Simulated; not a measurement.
Cell and atoms of amorphous Si16B10O47: The frame is taken from the quench, at a set temperature of 300 K (mean kinetic temperature of the stretch 324 K), run with the CHGNet potential and a short-range wall. O atoms were pushed apart under 1.9 Å during the dynamics, to hinder bonds among them. The volume is set by the preparation, not predicted. It is a model cell: composition and starting density were chosen by hand, and all elements were melted together. The stretch lasted under a few ps.

```xyz
73
Lattice="10.0082 0.0000 0.0000 0.0000 10.0082 0.0000 0.0000 0.0000 10.0082" Properties=species:S:1:pos:R:3 pbc="T T T"
Si     0.9548     6.9351     5.1423
Si     4.1877     2.7703     4.2890
Si     8.3323     4.5840     5.9429
Si     2.2423     4.2926     8.3856
Si     7.5085     9.2906     5.7481
Si     6.0921     1.0974     7.9051
Si     2.4661     1.7302     0.2566
Si     2.5091     0.2386     4.9074
Si     5.4164     7.1675     0.8343
Si     0.7074     5.7316     0.7964
Si     2.2547     3.6043     2.4303
Si     7.5418     5.1770     0.7624
Si     3.8106     9.2480     9.1059
Si     0.6513     1.2052     2.5067
Si     5.8570     3.6366     6.7287
Si     4.7418     7.8621     5.2056
B      6.7952     2.3121     0.2264
B      8.8815     9.6560     3.1879
B      4.9296     6.8251     2.8467
B      6.0602     2.3326     2.5457
B      4.4264     5.8430     7.1991
B      0.9855     4.3255     5.9167
B      7.1327     4.5504     3.3474
B      8.6777     7.0877     6.3345
B      1.8918     8.9234     6.9378
B      0.4926     7.6582     2.5844
O      5.6929     5.1322     7.3581
O      4.4069     7.0554     6.6269
O      7.0549     1.4279     9.2343
O      1.4232     4.8667     1.9582
O      9.1481     5.3321     0.5839
O      7.2517     3.6212     0.2063
O      5.6743     7.9538     2.3318
O      3.4287     0.4228     0.0570
O      9.2551     7.1487     5.0874
O      6.8979     3.2640     3.0676
O      6.2059     1.7267     1.3511
O      7.3937     4.9466     4.6124
O      6.1638     8.5485     5.1609
O      2.3947     2.7403     8.9585
O      1.5405     9.9313     6.1590
O      1.3671     7.3960     3.6379
O      6.6433     6.3823     0.1139
O      1.5109     7.6062     6.5403
O      1.6166     0.3602     3.5505
O      2.4669     9.0742     8.1856
O      0.9555     2.7019     3.0233
O      5.0260     9.8707     8.1525
O      4.3204     7.9389     9.8436
O      8.1474     8.2735     6.8742
O      7.4728     3.5139     6.7215
O      1.5233     5.3158     9.4588
O      8.4156     9.7109     4.4641
O      1.1096     1.1064     0.9127
O      3.7528     9.1447     4.8738
O      5.1800     2.4339     7.6060
O      1.3613     3.8570     7.1154
O      7.2884     5.5051     2.3635
O      3.3190     3.8867     3.5809
O      5.0904     1.7872     3.3501
O      8.6040     5.8483     6.9309
O      9.1198     0.7873     2.5241
O      6.9429     0.5407     6.5934
O      3.1612     2.7399     1.3274
O      9.7049     3.9244     5.5015
O      1.5163     5.4163     5.2313
O      0.8299     7.2611     1.3258
O      5.0906     3.6572     5.3460
O      4.6784     5.9306     1.7704
O      9.4232     8.4864     2.6037
O      4.6107     6.6971     4.1116
O      3.2132     1.7180     5.0621
O      3.3486     5.2504     7.7561
```

Computed with PBE, scalar-relativistic without spin-orbit coupling (plane waves to 420 eV, PAW). Sampling: the zone centre alone; Fermi-Dirac width 0.02 eV; no spin polarisation.

### Question
What static pressure (without the ions' kinetic part) does the frame have on this sampling and cutoff?

### Answer
21.4 kbar

### Question
Which atoms bear the largest forces, and how large is the r.m.s. force component?

### Answer
B25 (3.85 eV/Å along [-0.04, -0.80, 0.59]), Si13 (3.12 eV/Å along [0.16, 0.42, -0.89]), B18 (2.95 eV/Å along [0.28, -0.89, 0.34]), B21 (2.84 eV/Å along [0.79, -0.56, 0.27]), Si2 (2.83 eV/Å along [0.34, -0.48, 0.81]), O49 (2.66 eV/Å along [0.58, -0.67, 0.46]), B22 (2.49 eV/Å along [-0.86, 0.50, -0.06]), O27 (2.48 eV/Å along [-0.86, 0.50, -0.10]). The r.m.s. component is 0.97 eV/Å.
